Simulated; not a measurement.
The (110) face of black phosphorus can be cut between different planes. Symmetric, stoichiometric slabs relaxed in the 1x1 cell (22.4 Å²): top plane P, 0.67 Å over the next in the ideal cut; top plane P, 0.91 Å over the next in the ideal cut.

Calculation: PBE with D3(BJ) dispersion (plane waves to 420 eV, PAW).

Problem. Put the candidates in order of surface energy, lowest first, for PBE with D3(BJ) dispersion.

Solution. the cut with an outer spacing of 0.91 Å (1.12 J/m²), the cut with an outer spacing of 0.67 Å (1.24 J/m²)
